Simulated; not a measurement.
Base system: Al in the fcc (Cu type) structure (space group Fm-3m, No. 225; a = 3.9839 Å; relaxed with 0.1 eV smearing). Axes: x, y, z lie along the cube axes.

Computed with LDA/PAW, no spin-orbit coupling.

Strains are applied to the cell and any free atomic positions relax.

One change was made to it. Results:

The pressure (mean of the normal stresses, compression positive) goes from zero to 0.2 GPa; the energy grows by 2.6 meV/atom; the shortest interatomic distance drops by 0.056 Å to 2.761 Å.

Which change produced these results?
A. tensor shear ε_xy = +0.86 %
B. tensor shear ε_xy = +0.57 %
C. tensor shear ε_xy = +1.14 %
D. tensor shear ε_xy = +2.00 %

D, tensor shear ε_xy = +2.00 %. For comparison, the energy relative to the base in the other runs: tensor shear ε_xy = +1.14 % gives +0.8 meV/atom; tensor shear ε_xy = +0.86 % gives +0.4 meV/atom; tensor shear ε_xy = +0.57 % gives +0.2 meV/atom.

Stability against distortions was not tested.
